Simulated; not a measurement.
# MoTe2: energy against strain

MoTe2 (2H layered, P6_3/mmc, 22.688 Å³/atom at rest, c along z) under a strain ε along c (axis z), the other axes held. PBEsol-D3(BJ) in a plane-wave DFT program (PAW, default set), 420 eV, 11×11×3 Γ-centred mesh, Fermi-Dirac smearing 0.05 eV; ions are relaxed within the symmetry of each cell.

Here s stands for strain and y for E less E0.

| strain (%) | E less E0 (meV/atom) |
|---|---|
| -1.20 | 1.21 |
| -0.60 | 0.31 |
| 0.00 | 0.00 |
| 0.60 | 0.23 |
| 1.20 | 0.96 |
| 3.00 | ? |

The 5 complete rows are fitted with a parabola, y against s. Least squares gives y = -0.001 - 0.0967·s + 0.7540·s². Residuals (row less fit): 0.009, -0.018, 0.001, 0.018, -0.009; standard error 0.020 (degrees of freedom: 2). Twice the quadratic coefficient over the volume, 2 × 0.7540 meV × 10⁴ × 0.1602 / 22.688 Å³, is the elastic constant C33 = 106 ± 2 GPa.

Problem. Predict the withheld y at s = 3.00 from the fit, and compare with the calculation.

Solution. y = -0.001 - 0.0967 × 3.0 + 0.7540 × 3.0² = 6.495 meV/atom. The calculation gives 5.59 meV/atom, 0.905 meV/atom below the prediction (16.2 % of the range of y in the table). The row lies outside the fitted rows, so this is an extrapolation. From the scatter of the fitted rows alone, a prediction at this place has a standard error of 0.130 meV/atom, so the miss is 7.0 times that.

One order more, fitted to all 11 runs of the series, follows each within 0.02, so the miss is the next term of a smooth law. Rows are the converged runs of the series near zero and its far end; series whose fitted rows scatter by over a few per cent of the range, as at a crossing or softening among them, aren't shown in this form. Most that stay on the fit to the last digits aren't either.
